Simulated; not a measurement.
Rock-salt MnO (model structure) was calculated with PBE (plane waves, PAW).

Numerical settings: plane-wave cutoff 500 eV, 14×14×14 k mesh, Fermi–Dirac smearing 0.05 eV, ferromagnetic start, spin-polarised with parallel moments, scalar-relativistic PAW data made under PBE.

Cell (relaxed at this level):

```cif
data_Mn4O4
_chemical_formula_sum 'Mn4 O4'
_space_group_name_H-M_alt 'Fm-3m'
_space_group_IT_number 225
_space_group_name_Hall '-F 4 2 3'
_cell_length_a 4.44064
_cell_length_b 4.44064
_cell_length_c 4.44064
_cell_angle_alpha 90.000
_cell_angle_beta 90.000
_cell_angle_gamma 90.000
loop_
_atom_site_label
_atom_site_type_symbol
_atom_site_symmetry_multiplicity
_atom_site_Wyckoff_symbol
_atom_site_fract_x
_atom_site_fract_y
_atom_site_fract_z
_atom_site_occupancy
Mn1 Mn 4 a 0.00000 0.00000 0.00000 1
O1 O 4 b 0.50000 0.50000 0.50000 1
```
(The calculation used a cell of 4 atoms; values per cell refer to that cell.)

### Question
Estimate the magnetic moment (largest site, within a sphere) that the calculation returns.

### Answer

* **magnetic moment (largest site, within a sphere)**: 4.03 μB

Note: the magnetic order was assumed, not searched for or taken from measurement; the cell keeps the symmetry of its start, so it can be a saddle point.

Moments are spin moments.

The result took roughly 2.6 core-minutes.

A model structure was made by putting elements into a prototype or built by hand; it is no filed structure, need not be a known phase, and can be a saddle point held by its symmetry.

The program is a first-principles code.
